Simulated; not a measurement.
For Hf₂Si (model structure, started from the Ca2N type, R-3m, No. 166, 3 atoms in the cell), PBE (plane waves, PAW) gives:

| Item | Result |
|---|---|
| lattice constant a | 3.753 Å |
| c axis length | 15.504 Å |
| cohesive energy | 6.02 eV/atom |

Problem. What does r²SCAN+rVV10 (plane waves, PAW) give for the same quantities?

Solution. 
- lattice constant a: 3.735 Å (decreases by 0.5 %)
- lattice parameter c: 15.342 Å (shrinks by 1.0 %)
- cohesive energy: 6.31 eV/atom (rises by 0.29 eV/atom)

Changes are worked out from the printed values.

Unless a cell is named, each level is at its own relaxed cell (PBE 21.02, r²SCAN+rVV10 20.60 Å³/atom).

Levels without +SOC leave out spin–orbit coupling, which shifts energies and cells of such heavy elements.

The program's density-functional and Hartree–Fock values are scalar-relativistic unless marked +SOC, with PAW data made under PBE.

A model structure was made by putting elements into a prototype or built by hand; it is no filed structure, need not be a known phase, and can be a saddle point held by its symmetry.

The program is a code for electronic structure.
